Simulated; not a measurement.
A self-consistent single point of Rb₂ScTlBr₆ (Fm-3m, 10 atoms in the cell) with the unnamed code

Computed with PBE0, default PAW files made with PBE (plane waves; the unnamed code).

This input was run:

Unnamed-code input:
```yaml
crystal:
  lattice:
    - [0.000000, 5.974280, 5.974280]
    - [5.974280, 0.000000, 5.974280]
    - [5.974280, 5.974280, 0.000000]
  atoms:
    - { symbol: Rb, position: [0.750000, 0.750000, 0.750000] }
    - { symbol: Rb, position: [0.250000, 0.250000, 0.250000] }
    - { symbol: Sc, position: [0.000000, 0.000000, 0.000000] }
    - { symbol: Tl, position: [0.500000, 0.500000, 0.500000] }
    - { symbol: Br, position: [0.772150, 0.227850, 0.227850] }
    - { symbol: Br, position: [0.227850, 0.772150, 0.772150] }
    - { symbol: Br, position: [0.227850, 0.772150, 0.227850] }
    - { symbol: Br, position: [0.772150, 0.227850, 0.772150] }
    - { symbol: Br, position: [0.227850, 0.227850, 0.772150] }
    - { symbol: Br, position: [0.772150, 0.772150, 0.227850] }
basis:
  ecutwfc: 420.0
kpoints:
  mp_grid:
    grid: [2, 2, 2]
hamiltonian:
  xc: pbe0
  pseudopotentials:
    kind: paw
scf:
  occupations:
    method: fixed
output:
  forces: true
  eigenvalues: true
  stress: true
```

Output, abridged:

```
WARN output.stress: scf.convergence.dr2_threshold = 1e-7 eV (the SCF's general default) is looser than the 1e-9 eV advised for a printed stress (1e-10 eV for …
WARN output.stress: scf.exx.energy_threshold = 1e-6 eV is looser than the 1e-7 eV advised for a stress under a hybrid functional (1e-8 eV for each atom of the …
WARN dft: RAYON_NUM_THREADS=1 ignored (pool sized by the plan → 1); use --threads N
Pseudopotentials: kind: paw
Pseudopotential: Rb, paw, valence charge 9
Pseudopotential: Sc, paw, valence charge 11
Pseudopotential: Tl, paw, valence charge 13
Pseudopotential: Br, paw, valence charge 7
davidson cushion auto → on  (no smearing: the cushion is to keep the highest requested band from converging to the state above it …
exact exchange (on PAW files that of the plane waves, all of it where the separable form is declined too) is computed from pair densities and not by …
Crystal: 10 atoms, lattice volume = 426.468 Å³
Basis set: ecut = 420 eV, 8363 PW (Γ), exchange–correlation on 120×120×120 points (8 copies of the dense FFT grid, shifted against one another)
Bands: 52, of which v1, the nominal top of the filled ones, is band 42 counted from 1 (41 counted from 0)
Symmetry: 48 space group operations
Space group: Fm-3m (ITA 225), of the structure as read, at distance tolerance 7.5e-5 Å
k-points: 3 of 8
PAW frozen core: Rb, regenerated for the run's functional, and the local potential with it
PAW frozen core: Sc, regenerated for the run's functional, and the local potential with it
PAW frozen core: Tl, regenerated for the run's functional, and the local potential with it
PAW frozen core: Br, regenerated for the run's functional, and the local potential with it
Initial density: superposition of atomic densities (neutral atoms: chi_scale 0, normalization atom), corrected by the library's trained network
Initial wavefunctions: pseudopotential atomic-orbital guess
Eigensolver: davidson
Functional: x = pbe(κ = 0.804, μ = 0.2195149727645171), c = pbe(β = 0.06672455060314922), warm-up for x = 0.75 pbe(κ = 0.804, μ = 0.2195149727645171) + 0.25 exact, c = pbe(β = 0.06672455060314922)
   [... inner SCF lines left out ...]
SCF 1 stopped early in 4 iterations: F = -36829.311474 eV  dr2 = 3.19e-5
Functional: x = 0.75 pbe(κ = 0.804, μ = 0.2195149727645171) + 0.25 exact, c = pbe(β = 0.06672455060314922)
Exchange kernel: α = 0.2500, full range, Wigner–Seitz truncation, v(0) = 7856.5149 eV·Å³, q-mesh 2×2×2, nearest image of the exchange supercell L = 16.90 Å, …
SCF 2 stopped early in 7 iterations: F = -36846.322682 eV  dr2 = 5.26e-6
hybrid outer 1: dexx = +3.791e-2 eV, tail = 7.75e-5 eV
Exchange kernel: α = 0.2500, full range, Wigner–Seitz truncation, v(0) = 7856.5149 eV·Å³, q-mesh 2×2×2, nearest image of the exchange supercell L = 16.90 Å, …
SCF 3 converged in 6 iterations: F = -36846.323996 eV  dr2 = 3.12e-9
hybrid outer 2: dexx = +1.944e-6 eV, tail = 4.35e-8 eV, Δε = 1.52e-3 eV (about 3.29e-5 eV left of the loop's levels), ΔF = 3.93e-3 eV/Å (tail 5.19e-4)
hybrid SCF converged: 2 outer / 13 inner (+4 warm-up), last move |dexx| = 1.94e-6 eV, tail = 4.35e-8 eV
Stability not checked (fock_operator)
Free energy (F): -36846.323997 eV
Frozen-core exchange: fock
Harris-Foulkes:  -36846.323997 eV  (|F-HF|=1.88e-9)
Internal energy: -36846.323997 eV  (E = F + TS)
E sigma→0 (E₀):  -36846.323997 eV
Fermi energy:    0.163834 eV
--- Per-component energies (eV) ---
  E_band       = -850.078843
  E_kinetic    = 1770.564991
  E_local      = -5591.318355  (includes V_loc(G=0)·N_el)
  E_nonlocal   = 1156.964742
  E_hartree    = 1832.000116
  E_xc         = -1673.452259
  E_vxc        = -900.898647  (∫ρ·V_xc dr)
  E_exx        = -214.989209  (= α·E_x^exact, valence–valence)
  E_paw        = -30142.237873  (= ΣΔE_a)
  E_vpaw       = -519.413280  (= ΣTr[D̂ρ^β])
  E_aug_tail   = 0.000039  (compensation charges beyond the density's cutoff)
  E_ewald      = -3981.464018
  E_core_change = -2.392171  (= ΣΔE_core)
  E_smearing   = -0.000000  (= −TS)
  E_closure    = -0.000000  (closes the sum)
  Σ components = -36846.323997   (vs F -36846.323997, Δ=7.28e-12)
--- Forces (eV/Å), atoms counted from 1 ---
  atom   1  Rb     0.00000000     0.00000000     0.00000000
  atom   2  Rb     0.00000000    -0.00000000     0.00000000
  atom   3  Sc    -0.00000000    -0.00000000    -0.00000000
  atom   4  Tl     0.00000000    -0.00000000    -0.00000000
  atom   5  Br    -0.40118360    -0.00000000     0.00000000
  atom   6  Br     0.40118360     0.00000000    -0.00000000
  atom   7  Br     0.00000000    -0.40118360     0.00000000
  atom   8  Br    -0.00000000     0.40118360    -0.00000000
  atom   9  Br    -0.00000000     0.00000000    -0.40118360
  atom  10  Br    -0.00000000     0.00000000     0.40118360
  max |Σ_I F_I| component: 1.12e-16 eV/Å
--- Stress (GPa, compression-positive) ---
       -1.479515      -0.000000       0.000000
       -0.000000      -1.479515      -0.000000
        0.000000       0.000000      -1.479515
  P = ⅓ Tr σ = -1.4795 GPa (-14.795 kbar)
  The stress holds the Pulay correction. Without it, at fixed plane waves, as pw.x and ABINIT print it: P = -1.5110 GPa
--- Band table (eV) ---
  k-point 0: bands = ["-53.2472", "-30.2054", "-30.2054", "-30.2054", "-27.6315", "-27.6312", "-14.2973", "-13.9681", "-13.9681", "-13.9681", "-13.9251", "-13.9251", "-10.5200", "-10.5200", "-10.5200", "-10.5189", "-10.5189", "-10.4936", "-10.4936", [...]
  k-point 1: bands = ["-53.2472", "-30.2057", "-30.2055", "-30.2055", "-27.6314", "-27.6314", "-14.2473", "-14.0296", "-13.9671", "-13.9671", "-13.9278", "-13.9278", "-10.5222", "-10.5222", "-10.5152", "-10.5152", "-10.5112", "-10.4952", "-10.4952", [...]
  k-point 2: bands = ["-53.2473", "-30.2054", "-30.2054", "-30.2054", "-27.6314", "-27.6313", "-14.2504", "-13.9775", "-13.9726", "-13.9724", "-13.9724", "-13.9240", "-10.5282", "-10.5189", "-10.5145", "-10.5145", "-10.5109", "-10.4941", "-10.4941", [...]
```

The run converged, with 17 iterations in all over 3 SCF loops.

The starting cell comes from a database of computed structures (which also holds hypothetical and non-ambient phases and stackings), without a prior relaxation at this level. Its lattice was rescaled by a random factor within 2.5 % of one. Spin-orbit coupling is off. The unnamed code's pressure includes its estimate of the finite-basis (Pulay) stress.

Cost on one core of a shared machine: roughly 2 min.
